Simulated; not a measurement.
## The (100) surface of rock-salt TiN, Cr on all Ti sites of the second plane (bottom of the slab: a bare face, its two planes held)

Method: PBE (plane waves to 420 eV, PAW).

Set-up: 12 atoms, 10.4 Å thick at the start with caps and adatoms (thin: gaps and levels are the slab's own); mesh 12x12x1; 0.1 eV smearing; dipole correction on; 4 atoms held, the rest relaxed from a start with the planes on either side of the Cr plane set closer to it than TiN's own spacing (the energy released is counted from there, not from the bulk-cut surface); held to the start's symmetry, so lower structures may exist; spin-polarised, started from 3 μB on Cr and none elsewhere; orders that need a larger cell were not tried, no spin-orbit, no U. In PBE it is, or lies within 0.01 eV a 1x1 cell of, the lowest of the 2 structures of its composition computed so far; larger cells were not tried.

```
Property                                                Value
-----------------------------  ------------------------------
work function of the top face                         3.04 eV
energy released by relaxation                         0.24 eV
magnetic moment of the cell                           2.03 μB
cost                           around 10 core-minutes (rough)
```
